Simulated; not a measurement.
Electronic density of states of amorphous Si₃₂N₄₀, density 2.92 g/cm³, on a 2×2×2 Γ-centred mesh with a Gaussian width of 0.1 eV; energies count from the Fermi level, whose place inside the gap is arbitrary. Cell and mesh are small, so fine structure isn't converged. The numbers are results of PBE, scalar-relativistic without spin-orbit coupling (plane waves to 420 eV, PAW), not measurements. Sampling: a 2×2×2 Γ-centred mesh; Fermi-Dirac width 0.02 eV; no spin polarisation. The usual formal charges leave 8 electrons over, so the level spacing at the Fermi energy parts defect or band states and needn't be the band gap. At PBE the levels at the filled edge of the gap are localised (band-tail or defect states), and the nearest spread-out levels lie 2.4 eV apart at the zone centre.

The cell was made by melting and quenching with the CHGNet potential and then relaxed with DFT. N atoms were pushed apart under 1.9 Å during the dynamics, to hinder bonds among them. The hot cell started wider than the set density and was brought back towards it in steps. It is the lowest in DFT energy of 8 quenches. It is a model cell: composition and starting density were chosen by hand, and all elements were melted together. No dispersion term was used. Its density started from a set value of 2.88 and ended at 2.92 g/cm³. Cooling (nominally 300 K/ps over its main leg) ran many orders faster than in experiment, which tends to leave more defects and strain. One small periodic cell is one sample of the glass; other quenches scatter about these values. Volume and shape were free in the relaxation.

```tsv
E - EF (eV)	states/(eV atom)
-12.00	0.00
-11.90	0.03
-11.80	0.12
-11.70	0.19
-11.60	0.23
-11.50	0.26
-11.40	0.27
-11.30	0.20
-11.20	0.20
-11.10	0.22
-11.00	0.26
-10.90	0.26
-10.80	0.23
-10.70	0.28
-10.60	0.31
-10.50	0.32
-10.40	0.27
-10.30	0.22
-10.20	0.22
-10.10	0.27
-10.00	0.28
-9.90	0.29
-9.80	0.27
-9.70	0.24
-9.60	0.21
-9.50	0.19
-9.40	0.23
-9.30	0.25
-9.20	0.24
-9.10	0.23
-9.00	0.27
-8.90	0.28
-8.80	0.30
-8.70	0.33
-8.60	0.32
-8.50	0.36
-8.40	0.34
-8.30	0.34
-8.20	0.37
-8.10	0.42
-8.00	0.45
-7.90	0.39
-7.80	0.39
-7.70	0.41
-7.60	0.44
-7.50	0.45
-7.40	0.42
-7.30	0.40
-7.20	0.44
-7.10	0.46
-7.00	0.42
-6.90	0.44
-6.80	0.47
-6.70	0.47
-6.60	0.47
-6.50	0.49
-6.40	0.48
-6.30	0.47
-6.20	0.47
-6.10	0.56
-6.00	0.54
-5.90	0.44
-5.80	0.42
-5.70	0.44
-5.60	0.44
-5.50	0.43
-5.40	0.45
-5.30	0.41
-5.20	0.37
-5.10	0.35
-5.00	0.39
-4.90	0.39
-4.80	0.34
-4.70	0.36
-4.60	0.39
-4.50	0.41
-4.40	0.41
-4.30	0.43
-4.20	0.44
-4.10	0.36
-4.00	0.35
-3.90	0.44
-3.80	0.48
-3.70	0.49
-3.60	0.48
-3.50	0.42
-3.40	0.43
-3.30	0.41
-3.20	0.40
-3.10	0.40
-3.00	0.44
-2.90	0.42
-2.80	0.23
-2.70	0.09
-2.60	0.14
-2.50	0.14
-2.40	0.13
-2.30	0.12
-2.20	0.15
-2.10	0.11
-2.00	0.05
-1.90	0.10
-1.80	0.10
-1.70	0.04
-1.60	0.03
-1.50	0.12
-1.40	0.11
-1.30	0.02
-1.20	0.00
-1.10	0.00
-1.00	0.00
-0.90	0.06
-0.80	0.14
-0.70	0.07
-0.60	0.01
-0.50	0.00
-0.40	0.00
-0.30	0.00
-0.20	0.00
-0.10	0.00
0.00	0.00
0.10	0.00
0.20	0.00
0.30	0.00
0.40	0.00
0.50	0.00
0.60	0.00
0.70	0.03
0.80	0.08
0.90	0.08
1.00	0.08
1.10	0.13
1.20	0.14
1.30	0.12
1.40	0.14
1.50	0.16
1.60	0.14
1.70	0.17
1.80	0.21
1.90	0.23
2.00	0.25
2.10	0.27
2.20	0.24
2.30	0.26
2.40	0.27
2.50	0.29
2.60	0.30
2.70	0.30
2.80	0.36
2.90	0.38
3.00	0.36
3.10	0.35
3.20	0.34
3.30	0.37
3.40	0.37
3.50	0.36
```

The level spacing at the Fermi energy on this mesh is 1.52 eV; the broadening fills part of it in the curve.
